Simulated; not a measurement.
**ZnSnO3, response to strain**

The reference is ZnSnO₃ (space group R3c, No. 161).

```
ZnSnO3
1.0
    2.67093     1.54206     4.73637
   -2.67093     1.54206     4.73637
    0.00000    -3.08412     4.73637
Zn Sn O
2 2 6
Direct
  0.29384   0.29384   0.29384
  0.79384   0.79384   0.79384
  0.01219   0.01219   0.01219
  0.51219   0.51219   0.51219
  0.72364   0.11706   0.40357
  0.40357   0.72364   0.11706
  0.11706   0.40357   0.72364
  0.90357   0.61706   0.22364
  0.22364   0.90357   0.61706
  0.61706   0.22364   0.90357
```

Cartesian axes are those of the cell as printed.

Strains are applied to the cell and any free atomic positions relax; under biaxial strain the out-of-plane vector relaxes too.

Method: PBE (PAW; 420 eV plane waves; no spin-orbit coupling), earlier PAW set.

```json
[
 {"biaxial strain, plane normal [001], relaxed out of plane (%)": "-4.43", "out-of-plane strain (%)": "4.28"},
 {"biaxial strain, plane normal [001], relaxed out of plane (%)": "-1.77", "out-of-plane strain (%)": "1.65"},
 {"biaxial strain, plane normal [001], relaxed out of plane (%)": "-1.52", "out-of-plane strain (%)": "?"},
 {"biaxial strain, plane normal [001], relaxed out of plane (%)": "-0.96", "out-of-plane strain (%)": "0.88"},
 {"biaxial strain, plane normal [001], relaxed out of plane (%)": "0", "out-of-plane strain (%)": "0.00"}
]
```

Q: Fit ε⊥ = −νε + γε² (strains in %) to the rows shown and predict the withheld row.

A: Least squares on the printed values gives ν = 0.91 (the biaxial Poisson response) and γ = 0.013 (largest residual 0.00 %); this predicts 1.41 %, and the run gives 1.41 %, in agreement.

No phonon test of stability was made.
